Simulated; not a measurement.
CH3 on the 1x1 (0001) surface of hexagonal WC (cut with top plane W), one in a 2x2 cell: adsorption energies (eV for each) against CH4(g) − ½ H2(g) (plane waves, PAW). Structures relaxed with PBE; the other functionals are single points on them, with slab and gas at the same level. No dispersion, zero-point or thermal terms. Rows are starts at which the adsorbate stayed; left out, since it moved away, changed or didn't bind there, or the run didn't converge: bridge W-W (span 2.9 Å).

Host crystal: hexagonal WC, a metal or without a clear band gap (PBE).

Set-up: 32 atoms, 8.4 Å thick at the start under the adsorbate (thin: gaps and levels are the slab's own); mesh 6x6x1; 0.1 eV smearing; dipole correction on; 12 atoms held, the rest relaxed; each run with such symmetry as its start has; spin where the adsorbate may keep a moment, no spin-orbit, no U, no dispersion correction.

```
site                     PBE   RPBE  r2SCAN
---------------------  -----  -----  ------
top W                   1.10   1.25    1.11
over C at depth 1.4 Å  -0.41  -0.06   -0.61
hollow W-W-W           -0.08   0.24   -0.17
```

RPBE moves the energies by 0.27 eV on average against PBE and puts 'over C at depth 1.4 Å' lowest, as PBE does. r2SCAN moves the energies by -0.10 eV on average against PBE and puts 'over C at depth 1.4 Å' lowest, as PBE does.

The program is a code for electronic structure.
